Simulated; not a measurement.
Cell and atoms of liquid or glassy (it is in mid-quench) hafnia (Hf$_{18}$O$_{35}$): The frame is taken from the quench, at a set temperature of 2392 K (mean kinetic temperature of the ramp that ends there 2518 K), run with the CHGNet potential and a short-range wall. O atoms were pushed apart under 1.9 Å during the dynamics, to hinder bonds among them. The volume is set by the preparation, not predicted. It is a model cell: composition and starting density were chosen by hand, and all elements were melted together. Formal charges leave 2 electrons over. The stretch lasted under a few ps.

```
Hf18O35
1.0
    8.81895     0.00000     0.00000
    0.00000     8.81895     0.00000
    0.00000     0.00000     8.81895
Hf O
18 35
Direct
  0.84583   0.21343   0.29812
  0.12910   0.80663   0.41162
  0.33185   0.52779   0.70186
  0.87871   0.69138   0.73791
  0.02033   0.41959   0.95625
  0.39684   0.22811   0.01701
  0.35729   0.48378   0.29795
  0.04520   0.05684   0.99778
  0.60310   0.22972   0.73926
  0.67033   0.90141   0.56430
  0.02333   0.42748   0.52672
  0.66314   0.53676   0.45039
  0.65812   0.92826   0.21314
  0.33010   0.08423   0.41653
  0.65411   0.53765   0.01617
  0.99787   0.07940   0.64503
  0.45791   0.86378   0.88776
  0.16905   0.72504   0.10136
  0.76158   0.08772   0.70110
  0.80622   0.03717   0.45320
  0.33267   0.32066   0.80539
  0.79529   0.43639   0.68787
  0.96708   0.83658   0.58038
  0.37406   0.25441   0.24074
  0.08666   0.53749   0.73677
  0.04320   0.19104   0.47231
  0.30113   0.71923   0.27115
  0.98387   0.91829   0.84304
  0.02107   0.82846   0.21640
  0.02420   0.21448   0.81710
  0.29896   0.73110   0.88951
  0.49420   0.58341   0.85575
  0.84128   0.44146   0.09558
  0.90433   0.48435   0.36427
  0.59742   0.74467   0.07545
  0.52186   0.95330   0.38199
  0.04344   0.26526   0.13494
  0.35070   0.34415   0.50690
  0.43018   0.64766   0.53334
  0.17806   0.59123   0.48564
  0.21878   0.96626   0.57830
  0.81849   0.05579   0.12720
  0.22395   0.48110   0.09170
  0.20251   0.00157   0.28223
  0.61007   0.29079   0.94927
  0.47259   0.97298   0.67688
  0.54762   0.99984   0.03456
  0.56407   0.49881   0.25768
  0.67283   0.73839   0.75581
  0.68348   0.30398   0.44638
  0.74457   0.74522   0.43723
  0.98499   0.65142   0.96208
  0.27819   0.03452   0.95439
```

Calculation: PBE, scalar-relativistic without spin-orbit coupling (plane waves to 420 eV, PAW). Sampling: the zone centre alone; Fermi-Dirac width 0.1 eV; no spin polarisation.

Question: What static pressure (without the ions' kinetic part) does the frame have on this sampling and cutoff?

Answer: 6.10 GPa

Question: Give the forces on the atoms.

Answer: 
```
atom     Fx     Fy     Fz
----  -----  -----  -----
Hf1    1.51   1.65   0.88
Hf2    0.01   1.18   3.07
Hf3   -0.28   0.69   0.01
Hf4    5.07  -0.54   2.39
Hf5    0.52   0.35   1.50
Hf6   -0.82  -0.81  -0.70
Hf7   -4.58  -0.67   2.76
Hf8   -0.02   0.64   1.46
Hf9   -0.19   1.31  -2.78
Hf10  -2.42   1.76   2.67
Hf11   1.49   0.00   2.24
Hf12   0.45  -1.04   2.82
Hf13   0.83  -3.29  -2.15
Hf14   2.52   3.62   3.10
Hf15  -1.50  -0.31  -0.33
Hf16  -1.24  -5.91   1.70
Hf17   2.69  -0.39  -2.83
Hf18   0.32  -2.41  -6.98
O19    0.04  -0.11   1.35
O20    0.91   1.02  -3.92
O21    1.19  -1.01   1.42
O22    0.42   1.31  -0.05
O23   -0.95  -0.71   0.20
O24    0.23  -0.34  -1.12
O25   -0.09  -1.59  -0.34
O26    0.19   4.39  -3.24
O27    1.22  -0.45   0.22
O28   -0.48  -0.30   0.36
O29   -2.40  -0.23   0.28
O30    0.33   1.28   1.72
O31   -4.92  -0.53   1.26
O32    1.13  -2.56  -0.20
O33   -1.07  -0.62  -0.89
O34   -1.62  -0.10  -0.27
O35    0.90   0.40   1.13
O36   -1.25   0.92   0.50
O37   -0.16  -2.39  -0.73
O38   -0.43   0.31  -0.05
O39    3.88  -1.50  -0.65
O40   -1.32  -1.08  -0.98
O41   -1.49   0.30  -1.09
O42    1.29   1.18   0.53
O43   -0.03   1.02   0.16
O44   -0.97  -0.86  -2.13
O45   -0.21   0.32   0.74
O46    1.73   1.50   1.31
O47   -0.85   3.85   1.59
O48    2.22   0.83  -2.38
O49   -0.35   2.68  -0.64
O50    0.33  -0.73  -0.75
O51   -0.04  -2.06  -2.76
O52   -0.98  -0.40  -0.25
O53   -0.80   0.44   0.83
```
(forces in eV/Å)
